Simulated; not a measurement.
Consider MoTe$_{2}$ (space group P6_3/mmc, No. 194; a = 3.4340 Å, c = 13.3294 Å; layered, stacked along the Cartesian z axis). Axes: x lies along a and z along c of the hexagonal cell.

All numbers come from an electronic-structure code, PBEsol-D3(BJ), PAW, cutoff 420 eV, without spin-orbit coupling.

Before the change:

```
Item                            Result
-----------------------------  -------
Shortest interatomic distance  2.688 Å
```

Now apply this change: tensor shear ε_xz = +1.67 % (engineering shear γ = 0.0334), atoms relaxed at fixed cell.

Question: Predict the new stress and shortest interatomic distance.

Answer: The stress (xx, yy, zz, yz, xz, xy; compression positive) amounts to (0.09, 0.14, 0.28, 0.00, -1.52, 0.00) GPa; the shortest interatomic distance falls by 0.007 Å, from 2.688 Å to 2.681 Å.

The starting cell was fully relaxed; only the sheared cell carries an imposed strain. Whether the sheared cell is dynamically stable was not tested.
